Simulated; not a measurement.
**BeTe: response to strain**

Take BeTe in the zinc blende structure (space group F-43m, No. 216) as the base.

```
CELL_PARAMETERS angstrom
      0.00000     2.82847     2.82847
      2.82847     0.00000     2.82847
      2.82847     2.82847     0.00000
ATOMIC_POSITIONS crystal
  Te 0.75000 0.75000 0.75000
  Be 0.00000 0.00000 0.00000
```

Cartesian axes are those of the cell as printed.

Strains are applied to the cell and any free atomic positions relax; under biaxial strain the out-of-plane vector relaxes too; under stress the whole cell relaxes.

All numbers come from r2SCAN (PAW; 500 eV plane waves; no SOC).

Notes on the quantities. energy relative to the base: free energy F.

```json
[
 {"change": "base", "volume per atom": "22.63 Å³", "energy relative to the base": "0 meV/atom", "gap character": "indirect, Γ → X", "electron mass": "2.1 mₑ along k, 0.25 mₑ across (at X)"},
 {"change": "biaxial strain −4.29 %, plane normal [001], relaxed out of plane", "volume per atom": "21.38 Å³", "energy relative to the base": "+32 meV/atom", "gap character": "indirect, Γ → X", "electron mass": "1.7 mₑ along k, 0.25 mₑ across (at X)"},
 {"change": "biaxial strain −2.42 %, plane normal [001], relaxed out of plane", "volume per atom": "21.93 Å³", "energy relative to the base": "+9.7 meV/atom", "gap character": "indirect, Γ → X", "electron mass": "1.9 mₑ along k, 0.25 mₑ across (at X)"},
 {"change": "biaxial strain +0.94 %, plane normal [001], relaxed out of plane", "volume per atom": "22.89 Å³", "energy relative to the base": "+1.3 meV/atom", "gap character": "indirect, Γ → M", "electron mass": "2.3 mₑ along k, 0.26 mₑ across (at X)"},
 {"change": "isotropic strain −1.73 %", "volume per atom": "21.47 Å³", "energy relative to the base": "[?]", "gap character": "indirect, Γ → X", "electron mass": "[?]"},
 {"change": "isotropic strain +1.44 %", "volume per atom": "23.62 Å³", "energy relative to the base": "+7.5 meV/atom", "gap character": "indirect, Γ → X", "electron mass": "2.4 mₑ along k, 0.26 mₑ across (at X)"},
 {"change": "uniaxial strain ε_yy = −2.26 %", "volume per atom": "22.12 Å³", "energy relative to the base": "+3.7 meV/atom", "gap character": "indirect, Γ → M", "electron mass": "2.0 mₑ along k, 0.25 mₑ across (at X)"},
 {"change": "tensor shear ε_xz = +1.33 %", "volume per atom": "22.62 Å³", "energy relative to the base": "+2.6 meV/atom", "gap character": "indirect, Γ → X", "electron mass": "–"},
 {"change": "uniaxial stress, 0.5 GPa tension along z", "volume per atom": "22.69 Å³", "energy relative to the base": "+0.2 meV/atom", "gap character": "indirect, Γ → X", "electron mass": "2.1 mₑ along k, 0.25 mₑ across (at X)"},
 {"change": "tensor shear ε_yz = −3.37 %", "volume per atom": "22.60 Å³", "energy relative to the base": "+17 meV/atom", "gap character": "indirect, Γ → X", "electron mass": "–"}
]
```

Complete the table.


- isotropic strain −1.73 %, energy relative to the base: +12 meV/atom
- isotropic strain −1.73 %, electron mass: 1.8 mₑ along k, 0.24 mₑ across (at X)

Spin-orbit coupling, missing from the scalar runs, can matter with Te. Effective masses come from finite differences of ±0.01 Å⁻¹. Along k means along the line from Γ to the band edge. Beyond what the load breaks, stability against distortions was not tested. In the gap character, k-point labels follow each cell's own Brillouin zone; the electron masses keep the cubic label X. The M of the tetragonal cells is the cubic X point along the compressed axis.
